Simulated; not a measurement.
VN: response to strain

Consider VN in the rock salt structure (space group Fm-3m, No. 225; relaxed with 0.1 eV smearing).

```yaml
crystal:
  lattice:
    - [0.00000, 2.05904, 2.05904]
    - [2.05904, 0.00000, 2.05904]
    - [2.05904, 2.05904, 0.00000]
  atoms:
    - { symbol: N, position: [0.00000, 0.00000, 0.00000] }
    - { symbol: V, position: [0.50000, 0.50000, 0.50000] }
```

Cartesian axes are those of the cell as printed.

Strains are applied to the cell and any free atomic positions relax; under biaxial strain the out-of-plane vector relaxes too; under stress the whole cell relaxes.

The values are results of plane-wave PAW DFT at the PBE level (unnamed code 420 eV), no spin-orbit coupling, not measurements.

Notes on the quantities. energy relative to the base: free energy F; pressure: mean of the normal stresses, compression positive.

```tsv
change	volume per atom	energy relative to the base	pressure
base	8.73 Å³	0 meV/atom	0.0 GPa
biaxial strain −4.84 %, plane normal [001], relaxed out of plane	…	…	…
biaxial strain +0.52 %, plane normal [110], relaxed out of plane	8.78 Å³	+0.8 meV/atom	-1.9 GPa
biaxial strain +2.27 %, plane normal [111], relaxed out of plane	8.94 Å³	+13 meV/atom	-7.1 GPa
isotropic strain +2.08 %	9.29 Å³	+31 meV/atom	-16.9 GPa
uniaxial strain ε_xx = +1.66 %	8.87 Å³	+4.3 meV/atom	-4.8 GPa
uniaxial strain ε_yy = −0.85 %	8.66 Å³	+1.2 meV/atom	2.8 GPa
uniaxial strain ε_yy = +2.91 %	8.98 Å³	+12 meV/atom	-7.9 GPa
uniaxial stress, 1 GPa compression along x	8.72 Å³	0.0 meV/atom	–
tensor shear ε_xy = +0.93 %	8.73 Å³	+1.2 meV/atom	0.0 GPa
```

**Question.** What belongs in the blanks?

**Answer.** 
- biaxial strain −4.84 %, plane normal [001], relaxed out of plane, volume per atom: 8.15 Å³
- biaxial strain −4.84 %, plane normal [001], relaxed out of plane, energy relative to the base: +106 meV/atom
- biaxial strain −4.84 %, plane normal [001], relaxed out of plane, pressure: 30.0 GPa

A biaxial case was relaxed in a doubled cell and then solved in the primitive one. Stability under load was not tested beyond the relaxation. Seeded moments were not kept for the base. The final runs are not spin-polarised.
